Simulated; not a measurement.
Take Cs₂AgBiBr₆ (space group Fm-3m, No. 225) as the base.

```xyz
10
Lattice="0.0000 5.7396 5.7396 5.7396 0.0000 5.7396 5.7396 5.7396 0.0000" Properties=species:S:1:pos:R:3 pbc="T T T"
Bi     0.0000     0.0000     0.0000
Ag     5.7396     5.7396     5.7396
Cs     2.8698     2.8698     2.8698
Cs     8.6093     8.6093     8.6093
Br     5.7396     2.8852     5.7396
Br     8.5939     5.7396     5.7396
Br     5.7396     8.5939     5.7396
Br     2.8852     5.7396     5.7396
Br     5.7396     5.7396     2.8852
Br     5.7396     5.7396     8.5939
```

Cartesian axes are those of the cell as printed.

The values are results of PBE/PAW, without spin-orbit coupling, not measurements.

It is then changed as follows: an isotropic linear strain of +3.00 %, atoms relaxed at fixed cell.

Task: Predict the stress tensor and what it implies for the stiffness.

Result: Stress of the strained cell less that of the base (GPa, compression positive):
```
  -1.38    0.00    0.00
   0.00   -1.38    0.00
   0.00    0.00   -1.38
```

Then B = −ΔP/(ΔV/V₀) with ΔV/V₀ = 0.0927 gives secant stiffness values (nonlinear terms included at this strain): B ≈ 15 GPa.

As a check, the harmonic strain energy −½ V₀ Δσ:ε is 15 meV/atom; the computed energy rise is 17 meV/atom.

Stability against distortions was not tested.
